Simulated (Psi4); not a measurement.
Psi4 1.11, HF/def2-svp, scf_type pk: B(Br)2(Vi) (C=CB(Br)Br), 8 atoms. The geometry is a generated start, not checked to be a minimum at this level.

- task = energy
- method = scf
- basis = def2-svp
- memory = 7 GB
- e_convergence = 1e-08
- d_convergence = 1e-07
- guess = auto, which took SAD (default)
- diis_max_vecs = 10 (default)
- scf_initial_accelerator = adiis (default)
- basis functions = 121

```xyz
8

B      0.4282     1.0134     0.5282
Br     1.6626     2.3968     0.1948
Br    -0.5879     1.1033     2.1082
C      0.2690    -0.1503    -0.4726
C     -0.6379    -1.1232    -0.3700
H      0.9293    -0.1726    -1.3346
H     -0.7246    -1.9068    -1.1049
H     -1.3385    -1.1606     0.4509
```
Charge 0, spin multiplicity 1.

The reference run uses exact four-centre integrals (scf_type = pk). Each setting ran once; only counts and results are compared.

Settings tried, all else as in the reference:
- scf_type = dfdirj+cosx
- scf_type = dfdirj+cosx, cosx_radial_points_final = 75, cosx_spherical_points_final = 302
- scf_type = mem_df
- scf_type = dfdirj+snlink
- scf_type = dfdirj+link
- scf_type = dfdirj+cosx, cosx_radial_points_final = 50, cosx_spherical_points_final = 194
- scf_type = cd, cholesky_tolerance = 0.001
- scf_type = cd, cholesky_tolerance = 0.01
- scf_type = cd, cholesky_tolerance = 0.0001 (default)
- scf_type = cd, cholesky_tolerance = 1e-06
- scf_type = dfdirj+cosx, cosx_radial_points_final = 25, cosx_spherical_points_final = 50
- scf_type = cd, cholesky_tolerance = 1e-05

Problem. Sort the settings: which keep to the reference within 1.0 meV/atom in energy, and which don't?

Solution. Within it: scf_type = cd, cholesky_tolerance = 1e-06; scf_type = dfdirj+snlink; scf_type = dfdirj+link; scf_type = dfdirj+cosx, cosx_radial_points_final = 75, cosx_spherical_points_final = 302; scf_type = dfdirj+cosx, cosx_radial_points_final = 25, cosx_spherical_points_final = 50; scf_type = mem_df; scf_type = cd, cholesky_tolerance = 1e-05. Outside: scf_type = dfdirj+cosx, cosx_radial_points_final = 50, cosx_spherical_points_final = 194; scf_type = cd, cholesky_tolerance = 0.0001 (default); scf_type = dfdirj+cosx; scf_type = cd, cholesky_tolerance = 0.001; scf_type = cd, cholesky_tolerance = 0.01.

| setting | energy against the reference |
|---|---|
| scf_type = cd, cholesky_tolerance = 1e-06 | +0.26 meV/atom |
| scf_type = dfdirj+snlink | −0.28 meV/atom |
| scf_type = dfdirj+link | −0.29 meV/atom |
| scf_type = dfdirj+cosx, cosx_radial_points_final = 75, cosx_spherical_points_final = 302 | +0.30 meV/atom |
| scf_type = dfdirj+cosx, cosx_radial_points_final = 25, cosx_spherical_points_final = 50 | −0.43 meV/atom |
| scf_type = mem_df | +0.57 meV/atom |
| scf_type = cd, cholesky_tolerance = 1e-05 | +0.69 meV/atom |
| scf_type = dfdirj+cosx, cosx_radial_points_final = 50, cosx_spherical_points_final = 194 | −1.5 meV/atom |
| scf_type = cd, cholesky_tolerance = 0.0001 (default) | +6.7 meV/atom |
| scf_type = dfdirj+cosx | −17 meV/atom |
| scf_type = cd, cholesky_tolerance = 0.001 | +23 meV/atom |
| scf_type = cd, cholesky_tolerance = 0.01 | −140 meV/atom |

Total energies are compared; such shifts often cancel in part in energy differences. The DFDIRJ builders fit J, which adds its shift to that of exchange. Psi4 runs the final COSX grid once, on the density of the start grid. The coarse 25/50 COSX grid falls within the tolerance by a chance cancellation, not by convergence: the finer 50/194 grid lies outside it. Also tried and not ranked: scf_type = direct (same energy as a listed run). The tolerance is a choice made for this comparison.
